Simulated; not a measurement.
## Input and output of a self-consistent single point for a (001) slab of Be (cut from a parent of space group no. 194; 4 atoms in the cell)

Level of theory: PBE, PAW files (plane waves).

Input as run:

Input:
```yaml
# Be
crystal:
  lattice:
    - [2.309740, 0.000000, 0.000000]
    - [-1.154870, 2.000293, 0.000000]
    - [0.000000, 0.000000, 17.477800]
  atoms:
    - { symbol: Be, position: [0.000000, 0.000000, 0.656707] }
    - { symbol: Be, position: [0.000000, 0.000000, 0.447762] }
    - { symbol: Be, position: [0.333333, 0.666667, 0.343293] }
    - { symbol: Be, position: [0.666667, 0.333333, 0.552232] }
basis:
  ecutwfc: 30.9 Ry
kpoints:
  mp_grid: { grid: [11, 11, 1] }
hamiltonian:
  xc: pbe
  pseudopotentials: { paw: { folder: ./paw }, kind: paw }
efield:
  axis: 3
  dipole_correction: true
scf:
  occupations: { method: fermi_dirac, width: 0.0037 Ry }
output:
  forces: true
  eigenvalues: true
```

Log, with long lists cut:

```
WARN the atoms were moved onto the symmetric positions of the space group found under crystal.symmetry.tolerance 1.0e-5 (fractional …
WARN dft: RAYON_NUM_THREADS=1 ignored (pool sized by the plan → 1); use --threads N
Pseudopotentials: kind: paw
Pseudopotential: Be, paw, valence charge 2
Crystal: 4 atoms, lattice volume = 80.750 Å³
Basis set: ecut = 420.4159175005146 eV, 1535 PW (Γ), exchange–correlation on 32×32×240 points (8 copies of the dense FFT grid, shifted against one another)
Bands: 8, of which v1, the nominal top of the filled ones, is band 4 counted from 1 (3 counted from 0)
Symmetry: 6 space group operations
Space group: P3m1 (ITA 156), of the structure as read, at distance tolerance 4.3e-5 Å
k-points: 16 of 121 (time reversal used)
Initial density: superposition of atomic densities (neutral atoms: chi_scale 0, normalization atom)
Initial wavefunctions: pseudopotential atomic-orbital guess
Eigensolver: davidson
Functional: x = pbe(κ = 0.804, μ = 0.2195149727645171), c = pbe(β = 0.06672455060314922)
SCF iter   1: F=—  HF=-370.573320 eV  |F-HF|=—  |Δ(HF+E_count)|=         —  Δρ=1.89e-2  dr2=2.97e0  ethr=3.10e-3  p=-0.000 e·Å  D=-6.17e-12 V/Å  ΔV_dip=0.00 eV  dr2_dipole=2.22e-3  V_vac-E_F(+/−)=8.80/8.80 eV  ⟨swp⟩=10.3  Hψ=1715  notcnv=0
all-band conjugate gradients solve this SCF's bands
efield: sawtooth ramp at fractional position 0.9500 (placed from the atoms, in the widest stretch of the axis that holds none …
preconditioner: auto → LDOS
SCF iter   2: F=—  HF=-370.410695 eV  |F-HF|=—  |Δ(HF+E_count)|=   1.63e-1  Δρ=1.87e-2  dr2=3.81e0  ethr=3.10e-3  p=-0.000 e·Å  D=-3.66e-4 V/Å  ΔV_dip=0.01 eV  dr2_dipole=1.99e-2  V_vac-E_F(+/−)=3.37/3.37 eV  ⟨swp⟩=3.2  Hψ=431  notcnv=0
SCF iter   3: F=—  HF=-369.933896 eV  |F-HF|=—  |Δ(HF+E_count)|=   4.77e-1  Δρ=3.24e-3  dr2=4.31e-2  ethr=3.10e-3  p=-0.001 e·Å  D=-1.18e-3 V/Å  ΔV_dip=0.02 eV  dr2_dipole=6.07e-3  V_vac-E_F(+/−)=5.75/5.73 eV  ⟨swp⟩=3.1  Hψ=375  notcnv=0
SCF iter   4: F=—  HF=-369.925545 eV  |F-HF|=—  |Δ(HF+E_count)|=   8.35e-3  Δρ=1.03e-3  dr2=3.46e-3  ethr=5.38e-4  p=0.000 e·Å  D=2.42e-4 V/Å  ΔV_dip=-0.00 eV  dr2_dipole=2.96e-4  V_vac-E_F(+/−)=5.20/5.20 eV  ⟨swp⟩=2.4  Hψ=269  notcnv=0
SCF iter   5: F=—  HF=-369.925634 eV  |F-HF|=—  |Δ(HF+E_count)|=   8.83e-5  Δρ=2.44e-4  dr2=3.81e-4  ethr=4.33e-5  p=-0.000 e·Å  D=-1.32e-4 V/Å  ΔV_dip=0.00 eV  dr2_dipole=1.20e-4  V_vac-E_F(+/−)=5.25/5.25 eV  ⟨swp⟩=2.5  Hψ=192  notcnv=0
SCF iter   6: F=—  HF=-369.925634 eV  |F-HF|=—  |Δ(HF+E_count)|=   1.44e-7  Δρ=8.42e-5  dr2=5.66e-5  ethr=4.76e-6  p=-0.000 e·Å  D=-1.59e-5 V/Å  ΔV_dip=0.00 eV  dr2_dipole=5.05e-8  V_vac-E_F(+/−)=5.23/5.23 eV  ⟨swp⟩=1.8  Hψ=158  notcnv=0
SCF iter   7: F=—  HF=-369.925661 eV  |F-HF|=—  |Δ(HF+E_count)|=   2.78e-5  Δρ=2.18e-5  dr2=2.62e-6  ethr=7.07e-7  p=-0.000 e·Å  D=-2.76e-6 V/Å  ΔV_dip=0.00 eV  dr2_dipole=1.61e-10  V_vac-E_F(+/−)=5.22/5.22 eV  ⟨swp⟩=1.8  Hψ=159  notcnv=0
SCF iter   8: F=—  HF=-369.925662 eV  |F-HF|=—  |Δ(HF+E_count)|=   5.90e-7  Δρ=2.13e-5  dr2=1.90e-6  ethr=3.28e-8  p=0.000 e·Å  D=1.22e-5 V/Å  ΔV_dip=-0.00 eV  dr2_dipole=6.95e-10  V_vac-E_F(+/−)=5.21/5.21 eV  ⟨swp⟩=2.2  Hψ=188  notcnv=0
SCF iter   9: F=—  HF=-369.925662 eV  |F-HF|=—  |Δ(HF+E_count)|=   3.49e-7  Δρ=8.36e-6  dr2=3.80e-7  ethr=2.37e-8  p=0.000 e·Å  D=1.38e-5 V/Å  ΔV_dip=-0.00 eV  dr2_dipole=5.89e-11  V_vac-E_F(+/−)=5.21/5.21 eV  ⟨swp⟩=1.3  Hψ=140  notcnv=0
SCF iter  10: F=-369.925662 eV  HF=-369.925662 eV  |F-HF|=1.25e-8  |Δ(HF+E_count)|=   6.67e-8  Δρ=1.58e-6  dr2=1.55e-8  ethr=1.25e-9  p=0.000 e·Å  D=1.23e-5 V/Å  ΔV_dip=-0.00 eV  dr2_dipole=8.52e-13  V_vac-E_F(+/−)=5.21/5.21 eV  ⟨swp⟩=6.8  Hψ=774  notcnv=0
WARN: efield: at this solve's end the planar-averaged density reaches 1.86e-5 e/Å³ inside the ramp window [0.8928, 0.1072] (bound 1e-5 e/Å³) …
SCF 1 converged in 10 iterations: F = -369.925662 eV  dr2 = 1.55e-8
SCF converged after 10 iterations
Free energy (F): -369.925662 eV
Harris-Foulkes:  -369.925662 eV  (|F-HF|=1.25e-8)
Internal energy: -369.915966 eV  (E = F + TS)
E sigma→0 (E₀):  -369.920814 eV
Entropy (-TS):   -0.009696 eV (-2.424 meV/atom)
Fermi energy:    -0.099781 eV
Dipole field:    D = 0.000014 V/Å  (p = 0.000006 e·Å, saw-weighted, corrected)
Work function:   Φ+ = 5.2103 eV   Φ− = 5.2105 eV
Levels:          The Fermi level and band energies are counted from a zero that moves with the ramp; work functions are not
Vacuum region:   at the solve's end the planar-averaged density reaches 1.86e-5 e/Å³ inside the ramp window [0.8928, 0.1072] (bound 1e-5 e/Å³)
--- Per-component energies (eV) ---
  E_band       = -30.329116
  E_kinetic    = 77.753055
  E_local      = -1225.486514  (includes V_loc(G=0)·N_el)
  E_nonlocal   = 15.362879
  E_hartree    = 593.310341
  E_xc         = -78.435497
  E_vxc        = -78.550610  (∫ρ·V_xc dr)
  E_paw        = -235.548605  (= ΣΔE_a)
  E_vpaw       = -6.033135  (= ΣTr[D̂ρ^β])
  E_aug_tail   = -0.000002  (compensation charges beyond the density's cutoff)
  E_efield     = 0.000000  (sawtooth field / dipole correction)
  E_vefield    = 0.000000  (∫n·V_field dr)
  E_ewald      = 483.128377
  E_smearing   = -0.009696  (= −TS)
  E_closure    = -0.000000  (closes the sum)
  Σ components = -369.925662   (vs F -369.925662, Δ=0.00e0)
--- Forces (eV/Å), atoms counted from 1 ---
  atom   1  Be     0.00000000    -0.00000000    -0.09963198
  atom   2  Be    -0.00000000    -0.00000000     0.14154399
  atom   3  Be     0.00000000    -0.00000000    -0.07326086
  atom   4  Be     0.00000000     0.00000000     0.03135106
  max |Σ_I F_I| component: 2.21e-6 eV/Å
--- Band table (eV; the first three rows and the last of 16) ---
  k-point 0: bands = ["-9.9551", "-8.5579", "-6.4620", "-3.2195", "-2.0758", "3.4894", "4.4227", "5.8195"]
  k-point 1: bands = ["-9.7221", "-8.3228", "-6.2207", "-2.9819", "-1.7861", "3.6751", "4.7163", "6.0799"]
  k-point 2: bands = ["-9.0232", "-7.6198", "-5.5044", "-2.2894", "-0.9209", "4.1738", "5.5803", "6.8518"]
  k-point 15: bands = ["-1.8486", "-1.1713", "-0.2805", "-0.0344", "1.3707", "1.7639", "2.9010", "4.1677"]
```

The run converged in 10 iterations.

The starting cell was generated: these elements placed on a structure prototype, without a prior relaxation; it need not be a known phase or ordering of this composition. The slab is cut from that crystal, and its faces are unrelaxed. Its lattice was rescaled in the plane by a random factor within 2.5 % of one.
